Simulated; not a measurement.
## Short convergence ladders for LuF3 (P-3m1, 4 atoms in the cell)

```
LuF3
1.0
    3.82734     0.00000     0.00000
   -1.91367     3.31457     0.00000
    0.00000     0.00000     4.21981
Lu F
1 3
Direct
  0.00000   0.00000   0.50000
  0.33333   0.66667   0.60999
  0.66667   0.33333   0.39001
  0.00000   0.00000   0.00000
```

Base method: LDA (PW92), default PAW files made with PBE (plane waves).

Base settings: basis.ecutwfc = 420 eV; kpoints.mp_grid.grid = 8 8 6; hamiltonian.xc = lda; hamiltonian.pseudopotentials = {kind: paw} (the program's default PAW files); scf.occupations.method = fixed.

The count of work is k-points × plane waves × bands × iterations; it is no time. Core times come from one kind of shared machine, to one figure; runs under 30 s give none.

**The force threshold of a relaxation**

On LuF3 (P3m1, 4 atoms in the cell): one atom moved by 0.15 angstrom.

In this ladder: relax = atoms.

The mesh stays at the base's, so the ladder's end is converged at best in this setting alone.

Only quantities that move along the ladder and can be compared are tabulated.

```tsv
relax.f_tol	largest force left (eV/Å)	relaxation steps	core time / last (rough)
0.2 eV/Å	0.0206	4	0.6
0.05 eV/Å	0.0207	4	0.6
0.02 eV/Å	0.0148	5	0.7
0.001 eV/Å	0.0003	8	1
```

Coarsest relax.f_tol in this ladder that leaves a largest force under 0.01 eV/Å: 0.001 eV/Å.

**The size of a vacancy's supercell**

On LuF₃ (P-3m1, 4 atoms in the cell), and larger cells.

In this ladder: scf.occupations.method = fermi_dirac; scf.occupations.width = 0.05 eV.

Steps: 1 x 1 x 1 supercell, one F atom taken out, nothing relaxed; 2 x 2 x 1 supercell, one F atom taken out, nothing relaxed; and so on, with the mesh thinned in proportion. Taking out a neutral F atom leaves an odd number of electrons. No starting moments were set, so a spin-polarised state, which may lie lower, was not sought.

Only quantities that move along the ladder and can be compared are tabulated.

```tsv
atoms	energy of the cell with the vacancy less the whole one (holds the removed atom on the program's zero: only its change counts) (eV)	count of work / last
4	797.621	0.080
16	797.679	0.45
32	797.758	1.0
```

Smallest size that holds the energy of the cell with the vacancy less the whole one (holds the removed atom on the program's zero: only its change counts) within 0.1 eV: not settled: the last two steps still differ by 0.080 eV, over half the tolerance, so the ladder does not show it.

On the base run: the starting cell comes from a database of computed structures (which also holds hypothetical and non-ambient phases and stackings), without a prior relaxation at this level. Its lattice was rescaled by up to half a per cent.

Keys are those of the program.
